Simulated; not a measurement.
**H2 on the 1x1 (100) surface of beta Ga2O3 (cut with top plane Ga + 2 O), one in a 2x1 cell, started at the site 'hollow Ga over Ga at depth 9.3 Å'**

Host crystal: beta Ga2O3, with a band gap (PBE, scalar-relativistic without spin-orbit coupling).

Method: PBE with D3(BJ) dispersion (plane waves to 420 eV, PAW).

Slab: 42 atoms, 10.2 Å thick at the start under the adsorbate (thin: gaps and levels are the slab's own); k 3x4x1, smearing 0.01 eV, dipole-corrected; 20 atoms held, the rest relaxed; start symmetry kept, larger cells not searched; no spin, no spin-orbit, no U. At the end no host atom lies within bonding distance. In D3-corrected PBE it is, or lies within 0.03 eV of, the lowest of the starts that converged.

```yaml
adsorption energy against H2(g): -0.088 eV
change_of_the_step_from_the_bottom_to_the_top_vacuum_level_against_the_clean_slab: -0.20 eV
energy_released_by_relaxation: 0.36 eV
height of the binding atom over the mean of the host atoms within 0.3 Å of the top one: 2.548 Å
nearest_host_atoms_of_the_binding_atom: Ga at 2.75 Å, O at 2.97 Å, O at 3.03 Å
largest_move_of_a_host_atom: 0.07 Å
note: in the relaxation the adsorbate left its starting site by 1.2 Å
cost: around 20 core-minutes (rough)
```

A negative adsorption energy means that the adsorbate is more stable on the surface than in its reference.
